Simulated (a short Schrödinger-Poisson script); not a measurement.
System: symmetric double-gate stack, Si3N4 on p-type Ge(100), at 400 K.

```csv
layer,material,thickness (nm),Na (cm⁻³)
1,Si3N4,1.4,-
2,Ge,5,3e17
3,Si3N4,1.4,-
```

Constants are typed, rounded textbook-type inputs, not results; the design itself was drawn at random and stands for no fabricated device. Si3N4: permittivity 7.5, conduction-band edge (eV) 1.9, gap (eV) 5.1, electron mass (mₑ) 0.5. Ge: permittivity 16, conduction-band edge (eV) 0, gap (eV) 0.664, Nv at 300 K (cm⁻³) 6e18.

Channel valleys (confinement mass, in-plane density-of-states mass, number): L4 0.12, 0.295, 4. At the gates, both at one voltage, the conduction-band edge of layer 1 lies 2.09 eV − eVg above the Fermi level of the channel. Gaps are held at their typed values at every temperature. Mesh 0.03 nm at interfaces.

From a short Schrödinger-Poisson script (our own, NumPy): 1D Poisson equation in equilibrium, electrons quantum, Hartree (BenDaniel-Duke, 12 states a valley, the channel's in-plane mass for all, wave functions free to enter the dielectric), parabolic valleys, classical holes, full ionisation, no traps, pinning or gate leakage.

The same stack at other levels of the model or other numerical settings:

| run | sheet density of all electrons at Vg = 0.9 V (cm⁻²) | sheet density of all electrons at Vg = 0.3 V (cm⁻²) | capacitance of both gates at Vg = 0.9 V (μF/cm²) | gate voltage at 1e11 electrons/cm² (V) | rough cost against the base |
|---|---|---|---|---|---|
| base | 2.59e13 | 3.61e12 | 6.47 | 0.09 | about 1 |
| electrons treated as classical, Boltzmann | 3.46e13 | 5.69e12 | 8.48 | 0.05 | 0.05 |
| electrons treated as classical, Fermi-Dirac | 3.03e13 | 5.33e12 | 7.13 | 0.05 | 0.1 |
| mesh six times as coarse | 2.57e13 | 3.53e12 | 6.44 | 0.09 | 0.3 |
| one subband a valley | 2.58e13 | 3.61e12 | 6.43 | 0.09 | 0.4 |

The classical rows ignore confinement, and Boltzmann statistics overrate the density once the band edge passes the Fermi level.

Only the L valleys are kept; under strong confinement the Δ valleys of Ge fill too.
